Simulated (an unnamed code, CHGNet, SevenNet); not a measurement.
## ZrGe (Pnma, No. 62, 8 atoms in the cell; start mp-1025513): properties by level of theory

```tsv
level (code)	equilibrium volume per atom (Å³/atom)	formation enthalpy (eV/atom)
CHGNet 0.3.0	19.04	-0.963
SevenNet-0	19.23	-0.822
SevenNet-l3i5	19.12	-0.811
LDA (unnamed code)	17.92	-0.922
```

Caveats: the relaxation could not lower the start's symmetry, so the cell can be a saddle point above a distorted one (CHGNet 0.3.0, SevenNet-0, SevenNet-l3i5, LDA). The unnamed code's density-functional and Hartree–Fock values are scalar-relativistic unless marked +SOC, with PAW data made under PBE.

A start named mp-… is a Materials Project structure, which need not be a measured phase.

The unnamed code is a program for electronic structure.
